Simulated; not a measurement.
## Smallest direct gap on the k points sampled of CsPbI3 (yellow non-perovskite δ phase, Pnma, No. 62) at several levels of theory

No measured value is used here.

```json
[
 {"level (code)": "LDA", "value (eV)": "2.41"},
 {"level (code)": "PBE", "value (eV)": "2.57"},
 {"level (code)": "PBEsol", "value (eV)": "2.47"},
 {"level (code)": "r²SCAN", "value (eV)": "2.93"},
 {"level (code)": "HSE06", "value (eV)": "3.31"},
 {"level (code)": "PBE0", "value (eV)": "3.97"}
]
```

At these levels the smallest gap is indirect and lower: LDA 2.34, PBE 2.50, PBEsol 2.41, r²SCAN 2.87, HSE06 3.21, PBE0 3.86 eV. Computed values are for a static lattice. Levels without +SOC have no spin–orbit coupling; where heavier elements are present it shifts gaps, mostly down, and can invert bands.  Values are at a fixed cell, not relaxed at this level and not confirmed as the measured one. Cutoffs and k meshes differ between the levels. The program's density-functional and Hartree–Fock values are scalar-relativistic unless marked +SOC, with PAW data made under PBE.

The program is a quantum-chemistry and plane-wave code.
